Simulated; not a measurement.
System: tetragonal perovskite PbTiO3. Method: PBE+SOC (plane waves, PAW).

Settings: plane-wave cutoff 520 eV, 10×10×8 k mesh (along the axes of the cell as run), Fermi–Dirac smearing 0.01 eV, PAW data made under PBE.

The cell is scaled about its equilibrium volume:

Shape and atoms are relaxed at each volume.

```
V (Å³/atom)  P (GPa)  direct gap at Γ (eV)  smallest gap on the k mesh (eV)  c (Å)
-----------  -------  --------------------  -------------------------------  -----
13.576          1.83                 3.147                            1.864  4.592
13.859          0.92                 3.144                            1.907  4.699
14.142         -0.01                 3.141                            1.952  4.796
14.424         -0.87                 3.139                            2.000  4.886
14.707         -1.66                 3.140                            2.049  4.970
```

The fundamental gap (1.95 eV at the equilibrium volume, with added k points) lies elsewhere than Γ–Γ.

Note: the cell is over a tenth larger than the published one (another phase or state, or a fault of the published cell, is possible); the bulk modulus comes from volumes at which shape and atoms were relaxed.
